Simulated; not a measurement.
# Effect of strain tensor (xx, yy, zz, yz, xz, xy) = (−2.08, +0.63, −1.42, +1.22, −1.41, +0.11) % on LaN

Consider LaN in the rock salt structure (space group Fm-3m, No. 225; a = 5.2495 Å; a model cell; relaxed with 0.1 eV smearing). Axes: x, y, z lie along the cube axes.

Perturbation: strain tensor (xx, yy, zz, yz, xz, xy) = (−2.08, +0.63, −1.42, +1.22, −1.41, +0.11) %, atoms relaxed at fixed cell.

All numbers come from DFT with PBEsol, PAW potentials and a 420 eV plane-wave cutoff, no spin-orbit coupling. k-mesh 19×19×19 (Γ-centred); smearing 0.1 eV (Fermi–Dirac).

The space group changes from Fm-3m (No. 225) to P-1 (No. 2) and the shortest interatomic distance drops by 0.0543 Å (2.625 Å → 2.570 Å). The energy increases by 15 meV/atom and the band gap stays zero. The stress (xx, yy, zz, yz, xz, xy; compression positive) is (5.7, 1.5, 4.8, -1.6, 2.0, 0.0) GPa.

Final structure:

```
CELL_PARAMETERS angstrom
     -0.03412     2.67319     2.61938
      2.53316     0.03478     2.55048
      2.57305     2.64418    -0.00512
ATOMIC_POSITIONS crystal
  La 0.50000 0.50000 0.50000
  N  0.00000 0.00000 0.00000
```

Cost of the whole job for the changed cell (relaxation, final SCF and bands): around 5 core-minutes (rough).

No phonon test of stability was made. The base started in P3_121 and relaxed to Fm-3m at this level. All final runs are without spin polarisation. The zero or small gap of LaN can change with the level of theory.
